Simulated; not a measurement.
Start of a relaxation of (ZnO)6/(CdO)6 wurtzite (0001) superlattice on ZnO -2.0% (CdO held in this type, which need not be the stable form):

```
CELL_PARAMETERS angstrom
      3.21390     0.00000     0.00000
     -1.60695     2.78331     0.00000
      0.00000     0.00000    35.05239
ATOMIC_POSITIONS crystal
  Zn 0.33333 0.66667 0.00000
  O  0.33333 0.66667 0.05758
  Zn 0.66667 0.33333 0.07657
  O  0.66667 0.33333 0.13415
  Zn 0.33333 0.66667 0.15314
  O  0.33333 0.66667 0.21072
  Zn 0.66667 0.33333 0.22971
  O  0.66667 0.33333 0.28729
  Zn 0.33333 0.66667 0.30628
  O  0.33333 0.66667 0.36386
  Zn 0.66667 0.33333 0.38285
  O  0.66667 0.33333 0.44043
  Cd 0.33333 0.66667 0.46278
  O  0.33333 0.66667 0.53053
  Cd 0.66667 0.33333 0.55287
  O  0.66667 0.33333 0.62063
  Cd 0.33333 0.66667 0.64297
  O  0.33333 0.66667 0.71072
  Cd 0.66667 0.33333 0.73307
  O  0.66667 0.33333 0.80082
  Cd 0.33333 0.66667 0.82316
  O  0.33333 0.66667 0.89091
  Cd 0.66667 0.33333 0.91326
  O  0.66667 0.33333 0.98101
```

Calculation: PBE (plane waves to 420 eV, PAW). No spin–orbit coupling. Its k-point mesh 12×12×1, Fermi–Dirac width 0.01 eV.

Held fixed: cell quantities a, b, angles; free forces relaxed under 0.02 eV/Å.

Question: What does it relax into, and how much energy is released?

Answer: The energy falls by 2.932 eV, and the end has space group P3m1, which the start had and the run cannot lower.

```
CELL_PARAMETERS angstrom
      3.21390     0.00000     0.00000
     -1.60695     2.78331     0.00000
      0.00000     0.00000    35.91963
ATOMIC_POSITIONS crystal
  Zn 0.33333 0.66667 0.00329
  O  0.33333 0.66667 0.05815
  Zn 0.66667 0.33333 0.07850
  O  0.66667 0.33333 0.13336
  Zn 0.33333 0.66667 0.15370
  O  0.33333 0.66667 0.20858
  Zn 0.66667 0.33333 0.22891
  O  0.66667 0.33333 0.28378
  Zn 0.33333 0.66667 0.30417
  O  0.33333 0.66667 0.35896
  Zn 0.66667 0.33333 0.37960
  O  0.66667 0.33333 0.43348
  Cd 0.33333 0.66667 0.46514
  O  0.33333 0.66667 0.52465
  Cd 0.66667 0.33333 0.55657
  O  0.66667 0.33333 0.61598
  Cd 0.33333 0.66667 0.64789
  O  0.33333 0.66667 0.70734
  Cd 0.66667 0.33333 0.73917
  O  0.66667 0.33333 0.79875
  Cd 0.33333 0.66667 0.83042
  O  0.33333 0.66667 0.89032
  Cd 0.66667 0.33333 0.92172
  O  0.66667 0.33333 0.98289
```
